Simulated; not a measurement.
## H on the 1x1 (111) surface of rock-salt TiN (cut with top plane N), one in a 2x2 cell, started at the site 'bridge N (span 1.7 Å)'

Host crystal: rock-salt TiN, a metal or without a clear band gap (PBE).

The numbers are results of PBE (plane waves to 420 eV, PAW), not measurements.

Model: 29-atom slab, 6.9 Å thick at the start under the adsorbate (thin: gaps and levels are the slab's own), 5x5x1 mesh, Fermi-Dirac 0.1 eV, dipole correction, 12 atoms held, the rest relaxed; start symmetry kept, larger cells not searched; no spin, no spin-orbit, no U, no dispersion correction. At the end it is bonded to N. In PBE it is, or lies within 0.03 eV of, the lowest of the starts that converged.

* **adsorption energy against ½ H2(g)**: -1.06 eV
* **work function of the top face**: 5.13 eV
* **change of the step from the bottom to the top vacuum level, against the clean slab**: -1.52 eV
* **energy released by relaxation**: 1.33 eV
* **height of the binding atom over the mean of the host atoms within 0.3 Å of the top one**: 2.051 bohr
* **nearest host atoms of the binding atom**: N at 1.03 Å, Ti at 2.64 Å, Ti at 2.64 Å
* **largest move of a host atom**: 0.10 Å
* **note**: in the relaxation the adsorbate left its starting site by 0.9 Å
* **cost**: roughly 8 core-minutes

A negative adsorption energy means that the adsorbate is more stable on the surface than in its reference.
